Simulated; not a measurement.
Defect: interstitial Li in RbBr (Fm-3m), charge state +1. The step: a concerted move, in which Li travels most; the atom moves 3.50 Å along (0.00, 0.00, -0.50) of the unit cell; the moving atom starts with neighbours 4 Br at 2.58 Å and ends with 4 Br at 2.58 Å. DFT values are from the program (plane-wave PAW, 420 eV unless said) in a cell of 64 host sites, spin-restricted, static, with no finite-size correction. The charge state is imposed; whether it is stable for some Fermi level was not computed. Sites that were not tried may lie lower. For the PBE band: the saddle point's order was not checked, and it lies on a symmetry element of the cell, where a band can be held.

```csv
Level,Forward barrier (eV),Cost of the band or of the saddle's single point
"CHGNet universal potential (has no charge state), its own band",0.75,-
"PBE, the Γ point alone, band relaxed",0.75,very roughly 16 core-minutes
"PBE, a 2×2×2 k-point mesh shifted by half a step, same geometries",0.74,about 5 core-minutes (a rough figure)
```

The program is a code for electronic structure.
